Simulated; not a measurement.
For CsCl-type TlI (high-temperature phase), PBE-D4 (PAW) gives:

| Property | Value |
|---|---|
| lattice parameter a | 4.254 Å |
| formation enthalpy | -0.671 eV/atom |

What does r²SCAN-D4 (plane waves, PAW) give for the same quantities?


- lattice constant a: 4.245 Å (shrinks by 0.2 %)
- formation enthalpy: -0.745 eV/atom (moves by -0.074 eV/atom)

Changes are worked out from the printed values.

Unless a cell is named, each level is at its own relaxed cell (PBE-D4 38.48, r²SCAN-D4 38.25 Å³/atom). At both levels an interatomic distance in the relaxed cell lies near a switch of the D4 dispersion term, which can move the cell, so the small change in a is uncertain.

Formation enthalpies are static-lattice 0 K values, relative to hcp Tl and solid iodine.

Levels without +SOC leave out spin–orbit coupling, which shifts energies and cells of such heavy elements.

The program's density-functional and Hartree–Fock values are scalar-relativistic unless marked +SOC, with PAW data made under PBE.

The program is an electronic-structure code.
